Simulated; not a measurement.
GaN: response to strain

Base system: GaN in the zinc blende structure (space group F-43m, No. 216).

```yaml
crystal:
  lattice:
    - [0.00000, 2.24895, 2.24895]
    - [2.24895, 0.00000, 2.24895]
    - [2.24895, 2.24895, 0.00000]
  atoms:
    - { symbol: Ga, position: [0.00000, 0.00000, 0.00000] }
    - { symbol: N, position: [0.25000, 0.25000, 0.25000] }
```

Cartesian axes are those of the cell as printed.

Strains are applied to the cell and any free atomic positions relax; under biaxial strain the out-of-plane vector relaxes too.

Calculations: unnamed code, r2SCAN, PAW, cutoff 500 eV, no SOC.

Candidates:
(a) biaxial strain −1.67 %, plane normal [111], relaxed out of plane
(b) biaxial strain −0.83 %, plane normal [111], relaxed out of plane
(c) biaxial strain −2.50 %, plane normal [111], relaxed out of plane
(d) biaxial strain −1.25 %, plane normal [111], relaxed out of plane

Order them by out-of-plane strain, highest first.

(c) biaxial strain −2.50 %, plane normal [111], relaxed out of plane (+1.12 %), (a) biaxial strain −1.67 %, plane normal [111], relaxed out of plane (+0.74 %), (d) biaxial strain −1.25 %, plane normal [111], relaxed out of plane (+0.55 %), (b) biaxial strain −0.83 %, plane normal [111], relaxed out of plane (+0.36 %)

Stability against distortions was not tested. This is not the structure that GaN has at room temperature and ambient pressure.
